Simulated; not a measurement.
Consider CdSe in the wurtzite structure (space group P6_3mc, No. 186; a = 4.383 Å, c = 7.154 Å). Axes: x lies along a and z along c of the hexagonal cell.

(Cell as relaxed with PBE.)

Levels (PAW): PBE (420 eV, spin-orbit coupling left out); r2SCAN (500 eV, no spin-orbit coupling).

Each level relaxes its own structure.

```
base                      PBE    r2SCAN
-------------------  --------  --------
volume per atom      29.75 Å³  28.86 Å³
lattice parameter a   4.383 Å   4.340 Å
band gap              0.54 eV   1.11 eV
```

Now apply this change: the symmetric strain tensor [0.0050 -0.0106 0.0002; -0.0106 -0.0113 0.0150; 0.0002 0.0150 0.0131], atoms relaxed at fixed cell.

| quantity | PBE | r2SCAN |
|---|---|---|
| stress (xx, yy, zz, yz, xz, xy; compression positive) | (-0.30, 0.15, -0.78, -0.37, 0.01, 0.31) GPa | [?] |
| energy relative to the base (free energy F) | +2.9 meV/atom | [?] |
| largest internal atomic displacement | 0.044 Å | [?] |
| shortest interatomic distance | 2.678 Å | [?] |

### Question
Given the PBE results, estimate those of r2SCAN.

### Answer

- stress (xx, yy, zz, yz, xz, xy; compression positive), r2SCAN: (-0.35, 0.10, -0.85, -0.37, 0.01, 0.32) GPa
- energy relative to the base (free energy F), r2SCAN: +2.9 meV/atom
- largest internal atomic displacement, r2SCAN: 0.045 Å
- shortest interatomic distance, r2SCAN: 2.655 Å

PBE's shortest interatomic distance lies 0.0235 Å above r2SCAN's (0.9 %); the two agree on the energy relative to the base. Neither level is exact; r2SCAN is the comparison here, not a measurement.

No phonon test of stability was made.
